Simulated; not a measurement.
Step 2 of the relaxation of Al on the Si site + 1 H in 6H silicon carbide, charge 0: positions (Å) and forces (eV/Å). Calculation: PBE, PAW (plane waves to 420 eV). 2×2×1 shifted k-points, no spin polarisation. The relaxation began from the geometry relaxed at this charge on fewer k-points. Other starts of this defect can end lower.

```
145
Lattice="9.2849 0.0000 0.0000 0.0000 10.7213 0.0000 0.0000 0.0000 15.1865" Properties=species:S:1:pos:R:3:forces:R:3 pbc="T T T"
Al    -0.1859    -0.1817     7.7313    0.0533   -0.0233    0.0147
Si     0.0022    -0.0042    15.1903    0.0010    0.0296    0.0183
Si     0.0025     1.7858     2.5282    0.0073   -0.0383    0.0214
Si    -0.0003     1.7826    12.6629    0.0004    0.0409    0.0177
Si     0.0091     3.5727     5.0607   -0.0003   -0.0384    0.0189
Si    -0.0006     3.5697    10.1279    0.0047    0.0362    0.0209
Si     1.6002     0.9166     4.9748    0.0084   -0.0466   -0.0042
Si     1.5399     0.8909    10.1492    0.0161    0.0486    0.0155
Si     1.5967     2.7635     7.6014    0.0039   -0.0186    0.0329
Si     1.5507     2.6768    15.1869   -0.0009    0.0275    0.0185
Si     1.5534     4.4641     2.5315    0.0014   -0.0375    0.0214
Si     1.5499     4.4614    12.6568   -0.0016    0.0386    0.0177
C      0.0040    -0.0042     1.9075   -0.0022    0.0321   -0.0186
C     -0.0029    -0.0085     9.6371   -0.0100   -0.0442   -0.0538
C      0.0106     1.7822     4.4291   -0.0275    0.0403   -0.0221
C      0.0023     1.7849    14.5590   -0.0003   -0.0321   -0.0143
C      0.0068     3.5660     6.9633   -0.0279    0.0316   -0.0213
C      0.0024     3.5698    12.0271   -0.0011   -0.0366   -0.0210
C      1.6190     1.0104     6.8753    0.2005   -0.0571    0.0599
C      1.5556     0.8989    12.0447    0.0016   -0.0453   -0.0178
C      1.5530     2.6766     1.9029   -0.0014    0.0362   -0.0197
C      1.5540     2.6822     9.4988    0.0003   -0.0389   -0.0110
C      1.5563     4.4622     4.4304    0.0013    0.0402   -0.0238
C      1.5515     4.4638    14.5541    0.0007   -0.0298   -0.0150
Si    -0.0012     5.3542     7.5949   -0.0008   -0.0310    0.0248
Si     0.0035     5.3514    15.1900   -0.0003    0.0263    0.0171
Si     0.0047     7.1388     2.5290    0.0012   -0.0372    0.0178
Si     0.0013     7.1344    12.6701   -0.0004    0.0333    0.0203
Si     0.0024     8.9193     5.0603    0.0066   -0.0385    0.0178
Si     0.0003     8.9206    10.1690    0.0010    0.0256    0.0246
Si     1.5520     6.2499     5.0622    0.0014   -0.0395    0.0197
Si     1.5473     6.2484    10.1311   -0.0036    0.0335    0.0214
Si     1.5360     8.0097     7.5944    0.0173   -0.0317    0.0259
Si     1.5507     8.0355    15.1896   -0.0004    0.0299    0.0180
Si     1.5525     9.8241     2.5281    0.0006   -0.0342    0.0222
Si     1.5481     9.8242    12.6636    0.0016    0.0438    0.0159
C      0.0054     5.3505     1.9042   -0.0010    0.0368   -0.0182
C     -0.0003     5.3577     9.5007    0.0007   -0.0324   -0.0173
C      0.0069     7.1344     4.4184   -0.0032    0.0392   -0.0198
C      0.0027     7.1386    14.5646    0.0001   -0.0292   -0.0162
C     -0.0026     8.8051     6.9243   -0.0104    0.0723   -0.0153
C      0.0000     8.9164    12.0578   -0.0005   -0.0324   -0.0221
C      1.5579     6.2286     6.9622    0.0088    0.0320   -0.0214
C      1.5486     6.2490    12.0301    0.0016   -0.0369   -0.0216
C      1.5523     8.0355     1.9064   -0.0001    0.0326   -0.0187
C      1.5423     8.0348     9.5051   -0.0049   -0.0297   -0.0177
C      1.5549     9.8284     4.4298   -0.0039    0.0311   -0.0216
C      1.5508     9.8256    14.5598   -0.0009   -0.0333   -0.0148
Si     3.0668    -0.0181     7.6057   -0.0736    0.0015   -0.0095
Si     3.0997    -0.0041    15.1874   -0.0007    0.0304    0.0178
Si     3.1130     1.7944     2.5070   -0.0039   -0.0394    0.0172
Si     3.0985     1.7851    12.6647   -0.0036    0.0410    0.0176
Si     3.1115     3.5855     5.0523   -0.0002   -0.0419    0.0182
Si     3.1010     3.5729    10.1341   -0.0026    0.0373    0.0211
Si     4.6497     0.8937     5.0531    0.0048   -0.0413    0.0278
Si     4.6381     0.8908    10.1282   -0.0074    0.0299    0.0222
Si     4.6457     2.6803     7.5957    0.0051   -0.0329    0.0181
Si     4.6483     2.6825    15.1853   -0.0026    0.0289    0.0162
Si     4.6511     4.4705     2.5303   -0.0014   -0.0357    0.0216
Si     4.6452     4.4668    12.6562   -0.0005    0.0404    0.0178
C      3.1015    -0.0028     1.9041    0.0018    0.0321   -0.0179
C      3.0801    -0.0001     9.4999    0.0035   -0.0318   -0.0071
C      3.1313     1.8037     4.3925   -0.0014    0.0473   -0.0129
C      3.1012     1.7870    14.5602    0.0019   -0.0316   -0.0183
C      3.1307     3.6057     6.9548    0.0028    0.0319   -0.0272
C      3.0989     3.5728    12.0302    0.0017   -0.0392   -0.0217
C      4.5940     0.8889     6.9576    0.0262    0.0422   -0.0267
C      4.6401     0.8915    12.0278    0.0031   -0.0404   -0.0239
C      4.6544     2.6863     1.8943    0.0051    0.0340   -0.0169
C      4.6433     2.6783     9.5008    0.0004   -0.0321   -0.0217
C      4.6547     4.4729     4.4287    0.0071    0.0375   -0.0221
C      4.6463     4.4693    14.5526    0.0008   -0.0332   -0.0161
Si     3.1123     5.3750     7.5963   -0.0089   -0.0269    0.0210
Si     3.0983     5.3577    15.1871   -0.0009    0.0290    0.0191
Si     3.0996     7.1459     2.5345   -0.0001   -0.0360    0.0239
Si     3.0957     7.1436    12.6563   -0.0010    0.0422    0.0176
Si     3.0978     8.9332     5.0616   -0.0049   -0.0395    0.0245
Si     3.0880     8.9276    10.1292   -0.0004    0.0428    0.0187
Si     4.6497     6.2595     5.0632   -0.0003   -0.0380    0.0146
Si     4.6439     6.2531    10.1298   -0.0012    0.0354    0.0198
Si     4.6402     8.0489     7.5974   -0.0037   -0.0208    0.0180
Si     4.6458     8.0370    15.1882   -0.0002    0.0293    0.0192
Si     4.6473     9.8254     2.5341   -0.0016   -0.0352    0.0230
Si     4.6434     9.8233    12.6554   -0.0013    0.0417    0.0171
C      3.1002     5.3579     1.9060    0.0007    0.0336   -0.0205
C      3.0980     5.3605     9.5023    0.0045   -0.0349   -0.0183
C      3.0991     7.1452     4.4341    0.0014    0.0377   -0.0247
C      3.0977     7.1459    14.5547    0.0007   -0.0326   -0.0163
C      3.0761     8.9295     6.9628    0.0041    0.0278   -0.0216
C      3.0940     8.9333    12.0275   -0.0005   -0.0402   -0.0195
C      4.6476     6.2680     6.9618    0.0076    0.0202   -0.0180
C      4.6442     6.2549    12.0273    0.0009   -0.0392   -0.0220
C      4.6471     8.0370     1.9072    0.0007    0.0332   -0.0203
C      4.6394     8.0425     9.5016   -0.0007   -0.0351   -0.0182
C      4.6465     9.8238     4.4339    0.0015    0.0398   -0.0249
C      4.6454     9.8251    14.5541    0.0013   -0.0330   -0.0168
Si     6.1596     0.0100     7.5886   -0.0146   -0.0323    0.0127
Si     6.1915    -0.0039    15.1908   -0.0007    0.0287    0.0189
Si     6.1930     1.7874     2.5287   -0.0041   -0.0361    0.0218
Si     6.1852     1.7842    12.6654    0.0022    0.0402    0.0177
Si     6.1961     3.5722     5.0624   -0.0046   -0.0391    0.0157
Si     6.1917     3.5690    10.1307    0.0008    0.0376    0.0213
Si     7.7317     0.8906     5.0640    0.0041   -0.0341    0.0078
Si     7.7322     0.8910    10.1598   -0.0099    0.0387    0.0230
Si     7.7267     2.6731     7.5988    0.0066   -0.0080    0.0180
Si     7.7390     2.6761    15.1879    0.0023    0.0277    0.0175
Si     7.7430     4.4633     2.5332   -0.0005   -0.0365    0.0206
Si     7.7385     4.4607    12.6560    0.0022    0.0394    0.0173
C      6.1935    -0.0038     1.9082    0.0019    0.0346   -0.0191
C      6.1854     0.0014     9.5005    0.0045   -0.0338   -0.0137
C      6.1936     1.7871     4.4222    0.0021    0.0371   -0.0223
C      6.1893     1.7855    14.5596   -0.0002   -0.0315   -0.0168
C      6.1862     3.5735     6.9618    0.0002    0.0323   -0.0141
C      6.1896     3.5713    12.0291   -0.0016   -0.0395   -0.0224
C      7.6633     0.9217     6.9400    0.0105    0.0278   -0.0230
C      7.7266     0.8961    12.0517   -0.0031   -0.0410   -0.0205
C      7.7414     2.6763     1.9047   -0.0011    0.0359   -0.0178
C      7.7384     2.6753     9.5062   -0.0049   -0.0373   -0.0201
C      7.7448     4.4595     4.4316   -0.0022    0.0402   -0.0220
C      7.7402     4.4632    14.5538   -0.0005   -0.0311   -0.0150
Si     6.1824     5.3532     7.5960   -0.0022   -0.0274    0.0184
Si     6.1948     5.3583    15.1870    0.0004    0.0290    0.0183
Si     6.1961     7.1468     2.5347   -0.0006   -0.0356    0.0215
Si     6.1924     7.1443    12.6564   -0.0001    0.0407    0.0175
Si     6.1957     8.9335     5.0647    0.0013   -0.0376    0.0172
Si     6.1894     8.9320    10.1265    0.0030    0.0385    0.0199
Si     7.7430     6.2482     5.0593    0.0018   -0.0416    0.0183
Si     7.7375     6.2494    10.1300    0.0006    0.0362    0.0214
Si     7.7309     8.0009     7.5872   -0.0095   -0.0341    0.0265
Si     7.7406     8.0358    15.1918   -0.0001    0.0278    0.0176
Si     7.7417     9.8250     2.5366    0.0006   -0.0361    0.0199
Si     7.7368     9.8224    12.6660   -0.0002    0.0415    0.0164
C      6.1980     5.3593     1.9053    0.0003    0.0333   -0.0197
C      6.1889     5.3581     9.5020   -0.0003   -0.0344   -0.0205
C      6.1970     7.1456     4.4331   -0.0023    0.0376   -0.0233
C      6.1934     7.1463    14.5549    0.0005   -0.0327   -0.0166
C      6.1886     8.9329     6.9639   -0.0025    0.0364   -0.0159
C      6.1915     8.9329    12.0268    0.0005   -0.0394   -0.0213
C      7.7259     6.2229     6.9587   -0.0016    0.0261   -0.0207
C      7.7388     6.2494    12.0295   -0.0005   -0.0383   -0.0227
C      7.7426     8.0365     1.9080    0.0000    0.0342   -0.0187
C      7.7381     8.0380     9.5014    0.0003   -0.0334   -0.0170
C      7.7428     9.8227     4.4341   -0.0015    0.0387   -0.0200
C      7.7387     9.8246    14.5618   -0.0001   -0.0326   -0.0156
H      0.5159     1.0791     6.8046   -0.1789    0.0018   -0.0111
```

The cell's energy here lies 0.004 eV above the relaxed end, reached after 4 steps.
